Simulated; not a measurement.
Take MoP (space group P-6m2, No. 187; a = 3.2408 Å, c = 3.1954 Å) as the base. Axes: x lies along a and z along c of the hexagonal cell.

Structures relaxed with PBE/PAW, no spin-orbit coupling.

Base:

Simulated powder pattern, Cu Kα, λ = 1.54184 Å (kinematic, ideal powder, no thermal factors, no anomalous dispersion; the 8 strongest lines at most, above 2 %, up to 2θ = 90°):

```
2θ (°)  I/Imax (%)    hkl
------  ----------  -----
27.92           18  (001)
31.89           65  (100)
42.89          100  (101)
56.82           26  (110)
64.48          9.9  (111)
67.45           14  (102)
73.74           19  (201)
85.32           16  (112)
```

After one change:

Simulated powder pattern, Cu Kα, λ = 1.54184 Å (kinematic, ideal powder, no thermal factors, no anomalous dispersion; the 8 strongest lines at most, above 2 %, up to 2θ = 90°):

```tsv
2θ (°)	I/Imax (%)
27.57	19
32.53	62
43.15	100
58.05	25
65.44	9.7
67.11	15
75.00	19
85.69	17
```

Task: Which of these changes matches the shifts?
A) isotropic strain +5.35 %
B) biaxial strain −1.94 %, plane normal [001], relaxed out of plane
C) uniaxial stress, 1 GPa tension along z
D) uniaxial strain ε_xx = −0.93 %

Result: B, biaxial strain −1.94 %, plane normal [001], relaxed out of plane. Its volume per atom is 14.15 Å³ against 14.53 Å³, and its space group is P-6m2 (No. 187).

Beyond what the load breaks, stability against distortions was not tested. All final runs are without spin polarisation. An odd electron count without spin: MoP.
